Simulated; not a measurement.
Starting geometry of a relaxation of a model of amorphous Si$_{39}$O$_{54}$C$_{12}$, as a machine-learned potential (CHGNet) left it. It is a model cell: composition and starting density were chosen by hand, and all elements were melted together.

```yaml
crystal:
  lattice:
    - [11.46607, 0.00000, 0.00000]
    - [0.00000, 11.46607, 0.00000]
    - [0.00000, 0.00000, 11.46607]
  atoms:
    - { symbol: Si, position: [0.76486, 0.56561, 0.42469] }
    - { symbol: Si, position: [0.73890, 0.92804, 0.24919] }
    - { symbol: Si, position: [0.40063, 0.02813, 0.05099] }
    - { symbol: Si, position: [0.23963, 0.37040, 0.27481] }
    - { symbol: Si, position: [0.15474, 0.92230, 0.20138] }
    - { symbol: Si, position: [0.22233, 0.06426, 0.83049] }
    - { symbol: Si, position: [0.62241, 0.86661, 0.02452] }
    - { symbol: Si, position: [0.39212, 0.21858, 0.11477] }
    - { symbol: Si, position: [0.26223, 0.73590, 0.02763] }
    - { symbol: Si, position: [0.05725, 0.12117, 0.04302] }
    - { symbol: Si, position: [0.89848, 0.10651, 0.40725] }
    - { symbol: Si, position: [0.39678, 0.94160, 0.76886] }
    - { symbol: Si, position: [0.60822, 0.29466, 0.72783] }
    - { symbol: Si, position: [0.78862, 0.35528, 0.94468] }
    - { symbol: Si, position: [0.93728, 0.33396, 0.54932] }
    - { symbol: Si, position: [0.56345, 0.78166, 0.54067] }
    - { symbol: Si, position: [0.99570, 0.43467, 0.79153] }
    - { symbol: Si, position: [0.59387, 0.51524, 0.89166] }
    - { symbol: Si, position: [0.93478, 0.22387, 0.16991] }
    - { symbol: Si, position: [0.89822, 0.85751, 0.05796] }
    - { symbol: Si, position: [0.06314, 0.56534, 0.94700] }
    - { symbol: Si, position: [0.50171, 0.63131, 0.10908] }
    - { symbol: Si, position: [0.97544, 0.68653, 0.50318] }
    - { symbol: Si, position: [0.29724, 0.00192, 0.42060] }
    - { symbol: Si, position: [0.78133, 0.08820, 0.77174] }
    - { symbol: Si, position: [0.27827, 0.25504, 0.49125] }
    - { symbol: Si, position: [0.57349, 0.00522, 0.40854] }
    - { symbol: Si, position: [0.01936, 0.00150, 0.84142] }
    - { symbol: Si, position: [0.70380, 0.83649, 0.76126] }
    - { symbol: Si, position: [0.97983, 0.73603, 0.75382] }
    - { symbol: Si, position: [0.00693, 0.47863, 0.18817] }
    - { symbol: Si, position: [0.55535, 0.51888, 0.58896] }
    - { symbol: Si, position: [0.49077, 0.19458, 0.35470] }
    - { symbol: Si, position: [0.44087, 0.54902, 0.76082] }
    - { symbol: Si, position: [0.36397, 0.75233, 0.51941] }
    - { symbol: Si, position: [0.34238, 0.29509, 0.75475] }
    - { symbol: Si, position: [0.42177, 0.56467, 0.34882] }
    - { symbol: Si, position: [0.81013, 0.05874, 0.02822] }
    - { symbol: Si, position: [0.80839, 0.59671, 0.77584] }
    - { symbol: O, position: [0.58772, 0.92786, 0.52296] }
    - { symbol: O, position: [0.47745, 0.24105, 0.74857] }
    - { symbol: O, position: [0.36493, 0.65114, 0.07838] }
    - { symbol: O, position: [0.64936, 0.83175, 0.88987] }
    - { symbol: O, position: [0.30805, 0.88766, 0.49958] }
    - { symbol: O, position: [0.04745, 0.60900, 0.40368] }
    - { symbol: O, position: [0.95590, 0.82428, 0.46418] }
    - { symbol: O, position: [0.24131, 0.11780, 0.47997] }
    - { symbol: O, position: [0.34444, 0.67792, 0.38993] }
    - { symbol: O, position: [0.20802, 0.80880, 0.13458] }
    - { symbol: O, position: [0.17118, 0.65450, 0.95578] }
    - { symbol: O, position: [0.43252, 0.05341, 0.38364] }
    - { symbol: O, position: [0.80896, 0.01989, 0.32962] }
    - { symbol: O, position: [0.70638, 0.19337, 0.70879] }
    - { symbol: O, position: [0.73032, 0.96705, 0.71631] }
    - { symbol: O, position: [0.61642, 0.76713, 0.67558] }
    - { symbol: O, position: [0.99635, 0.55983, 0.07139] }
    - { symbol: O, position: [0.57531, 0.74934, 0.08770] }
    - { symbol: O, position: [0.02040, 0.39674, 0.65636] }
    - { symbol: O, position: [0.64468, 0.37003, 0.85304] }
    - { symbol: O, position: [0.92127, 0.36596, 0.16673] }
    - { symbol: O, position: [0.74115, 0.09884, 0.90904] }
    - { symbol: O, position: [0.28308, 0.29710, 0.62420] }
    - { symbol: O, position: [0.09987, 0.43571, 0.89154] }
    - { symbol: O, position: [0.53268, 0.97529, 0.03313] }
    - { symbol: O, position: [0.25035, 0.96573, 0.29602] }
    - { symbol: O, position: [0.26476, 0.20511, 0.83268] }
    - { symbol: O, position: [0.19495, 0.33501, 0.40769] }
    - { symbol: O, position: [0.51645, 0.60048, 0.24768] }
    - { symbol: O, position: [0.82562, 0.75427, 0.75034] }
    - { symbol: O, position: [0.80830, 0.16856, 0.12227] }
    - { symbol: O, position: [0.27710, 0.00368, 0.70749] }
    - { symbol: O, position: [0.75334, 0.79171, 0.29691] }
    - { symbol: O, position: [0.28125, 0.25222, 0.20790] }
    - { symbol: O, position: [0.96222, 0.18716, 0.30441] }
    - { symbol: O, position: [0.92333, 0.07856, 0.75848] }
    - { symbol: O, position: [0.88575, 0.35109, 0.83695] }
    - { symbol: O, position: [0.71487, 0.59427, 0.88645] }
    - { symbol: O, position: [0.60391, 0.38048, 0.61569] }
    - { symbol: O, position: [0.48509, 0.50477, 0.46138] }
    - { symbol: O, position: [0.34340, 0.46518, 0.28627] }
    - { symbol: O, position: [0.01032, 0.00450, 0.43379] }
    - { symbol: O, position: [0.13943, 0.43190, 0.19968] }
    - { symbol: O, position: [0.35216, 0.43198, 0.79486] }
    - { symbol: O, position: [0.41007, 0.27404, 0.43652] }
    - { symbol: O, position: [0.02495, 0.86002, 0.79836] }
    - { symbol: O, position: [0.50369, 0.22363, 0.21872] }
    - { symbol: O, position: [0.61094, 0.14542, 0.41546] }
    - { symbol: O, position: [0.55027, 0.52200, 0.02916] }
    - { symbol: O, position: [0.84777, 0.62917, 0.53304] }
    - { symbol: O, position: [0.04014, 0.70555, 0.62796] }
    - { symbol: O, position: [0.60063, 0.94466, 0.28483] }
    - { symbol: O, position: [0.37409, 0.67940, 0.80018] }
    - { symbol: O, position: [0.14578, 0.04122, 0.12513] }
    - { symbol: C, position: [0.85435, 0.73780, 0.26870] }
    - { symbol: C, position: [0.00247, 0.89866, 0.38982] }
    - { symbol: C, position: [0.94166, 0.80657, 0.20782] }
    - { symbol: C, position: [0.75209, 0.92370, 0.09237] }
    - { symbol: C, position: [0.96083, 0.59498, 0.82620] }
    - { symbol: C, position: [0.36663, 0.79192, 0.81732] }
    - { symbol: C, position: [0.02622, 0.86963, 0.27163] }
    - { symbol: C, position: [0.31309, 0.83744, 0.92059] }
    - { symbol: C, position: [0.86271, 0.62128, 0.30876] }
    - { symbol: C, position: [0.31924, 0.96788, 0.92840] }
    - { symbol: C, position: [0.97537, 0.57096, 0.31209] }
    - { symbol: C, position: [0.95873, 0.00213, 0.99146] }
```

Computed with PBE, scalar-relativistic without spin-orbit coupling (plane waves to 420 eV, PAW). Sampling: the zone centre alone; Fermi-Dirac width 0.02 eV; no spin polarisation. The cell may change its volume and shape.

Bonds are counted up to Si-Si 2.60 Å, Si-O 2.12 Å, Si-C 2.19 Å, O-O 1.58 Å, O-C 1.64 Å, C-C 1.78 Å. Two cations that share two anions don't count as bonded, nor two that share one unless they lie closer than Si-Si 2.38 Å, Si-C 2.00 Å, C-C 1.63 Å.

Task: What does the relaxation do?

Result: The energy falls by 80 meV/atom in 113 steps, and the largest force component goes from 3.41 to 0.027 eV/Å. Self-consistency was reached. The volume changes by +0.8 %, to 1519.9 Å³ (the energy change holds a step of up to some meV/atom where a fresh plane-wave basis is taken at the new cell). Stress components of up to 0.0 GPa stay. Mean coordination at one set of cut-offs (metal atoms count anions alone where O, N, F or Cl are present): Si 3.62 to 3.69, O 2.06 to 2.00, C 3.33 to 3.33. A later run seeded with moments lost them.

Task: Which 6 atoms move most, and how (Å, apart from the cell's own change and a common shift)?

Result: 
```tsv
atom	dx	dy	dz
O71	2.02	0.16	-0.46
Si32	1.11	0.04	-0.81
Si1	0.81	-0.78	0.38
O40	0.85	-0.74	-0.31
O79	0.96	-0.10	-0.65
Si6	-0.44	0.67	0.69
```
